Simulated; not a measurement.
# ZrS2: energy against strain

ZrS2 (1T layered, P-3m1, 21.814 Å³/atom at rest, c along z) under an equal strain ε in the (0001) plane with the normal axis free, as in a coherent film. PBE-D3(BJ) in a plane-wave DFT program (PAW, default set), 420 eV, 10×10×6 Γ-centred mesh, Fermi-Dirac smearing 0.05 eV; ions are relaxed within the symmetry of each cell.

Here s stands for strain and y for E less E0.

| strain (%) | E less E0 (meV/atom) |
|---|---|
| -1.50 | 5.06 |
| -1.00 | 2.23 |
| -0.50 | 0.55 |
| 0.00 | 0.00 |
| 0.50 | 0.54 |
| 1.00 | 2.14 |
| 1.50 | 4.75 |
| 3.00 | ? |

Task: Fit y against s with a parabola, and predict the withheld value at s = 3.00.

Result: Least squares gives y = 0.001 - 0.0800·s + 2.1800·s². Residuals (row less fit): 0.034, -0.031, -0.036, -0.001, 0.034, 0.039, -0.036; standard error 0.043 (degrees of freedom: 4). Twice the quadratic coefficient over the volume, 2 × 2.1800 meV × 10⁴ × 0.1602 / 21.814 Å³, is twice the biaxial elastic modulus of this plane = 320 ± 3 GPa. At the withheld row, y = 0.001 - 0.0800 × 3.0 + 2.1800 × 3.0² = 19.381 meV/atom. The calculation gives 18.43 meV/atom, 0.951 meV/atom below the prediction (5.2 % of the range of y in the table). The row lies outside the fitted rows, so this is an extrapolation. From the scatter of the fitted rows alone, a prediction at this place has a standard error of 0.164 meV/atom, so the miss is 5.8 times that.

One order more, fitted to all 13 runs of the series, follows each within 0.01, so the miss is the next term of a smooth law. Rows are the converged runs of the series near zero and its far end; series whose fitted rows scatter by over a few per cent of the range, as at a crossing or softening among them, aren't shown in this form. Most that stay on the fit to the last digits aren't either.
